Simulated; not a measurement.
Hg–S bond length (Å) in related cells

A. HgS (P3₂21)
B. HgS (zinc blende, F-43m)

Computed with an electronic-structure code (plane waves, PAW), the program's default PAW set. Each column's cells are at rest at that level. No structure search was made; lower ones may exist. Atoms count as bonded under 1.18 times the sum of their covalent radii (1.35 for H and a metal); two metal atoms count in their first shell alone, and not where both have two or more other neighbours. Mean, with the range where bonds differ.

```tsv
system	PBE+D3(BJ)
A	2.399
B	2.560
```

With PBE+D3(BJ) the value of B exceeds that of A by 0.161 Å.

The program is a quantum-chemistry and plane-wave code.
